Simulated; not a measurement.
## MnPt3 under a change: non-magnetic

Start from MnPt3 in the Cu3Au type structure (space group Pm-3m, No. 221; a = 3.8732 Å; ferromagnetic).

Perturbation: spin polarisation is switched off and the cell is relaxed again.

Computed with PBEsol, PAW, 420 eV (no SOC). Γ-centred 12×12×12 mesh, Fermi–Dirac width 0.05 eV.

The lattice parameter a drops by 0.052 Å, from 3.873 Å to 3.821 Å and the space group (of the atoms, moments ignored) stays Pm-3m (No. 221). The energy rises by 0.32 eV/atom and the band gap stays zero.

Final structure:

```
CELL_PARAMETERS angstrom
      3.82068     0.00000     0.00000
      0.00000     3.82068     0.00000
      0.00000     0.00000     3.82068
ATOMIC_POSITIONS crystal
  Mn 0.00000 0.00000 0.00000
  Pt 0.00000 0.50000 0.50000
  Pt 0.50000 0.00000 0.50000
  Pt 0.50000 0.50000 0.00000
```

The magnetic state is the one reached from the starting moments; the real material's order can differ, and small cells can't hold many antiferromagnetic ones. No phonon test of stability was made. Spin-polarised in the final run: base; the other runs are not.
